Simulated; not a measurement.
TeO₂ (P4₁2₁2, No. 92, 12 atoms in the cell; start mp-561224)

The numbers are results of LDA (plane waves, PAW), not measurements.

Numerical settings: plane-wave cutoff 500 eV, 8×8×6 k mesh (along the axes of the cell as run), gaussian smearing 0.02 eV, scalar-relativistic PAW data made under PBE.

Cell (relaxed at this level):

```yaml
crystal:
  lattice:
    - [4.74333, 0.00000, 0.00000]
    - [0.00000, 4.74396, 0.00000]
    - [0.00000, 0.00000, 7.37214]
  atoms:
    - { symbol: Te, position: [0.73707, 0.51294, 0.37501] }
    - { symbol: Te, position: [0.76293, 0.48706, 0.87501] }
    - { symbol: Te, position: [0.23707, 0.98706, 0.62499] }
    - { symbol: Te, position: [0.26293, 0.01294, 0.12499] }
    - { symbol: O, position: [0.49825, 0.13955, 0.93142] }
    - { symbol: O, position: [0.00175, 0.86045, 0.43142] }
    - { symbol: O, position: [0.99825, 0.36045, 0.06858] }
    - { symbol: O, position: [0.50175, 0.63955, 0.56858] }
    - { symbol: O, position: [0.38963, 0.24813, 0.31860] }
    - { symbol: O, position: [0.11037, 0.75187, 0.81860] }
    - { symbol: O, position: [0.88963, 0.25187, 0.68140] }
    - { symbol: O, position: [0.61037, 0.74813, 0.18140] }
```

```yaml
band_gap: 2.93 eV (on the SCF k mesh)
```

Note: the relaxation could not lower the start's symmetry, so the cell can be a saddle point above a distorted one.

Spin–orbit coupling is not included.

Computed values are for the static lattice.

A start named mp-… is a Materials Project structure, which need not be a measured phase.

The program is a code for electronic structure.
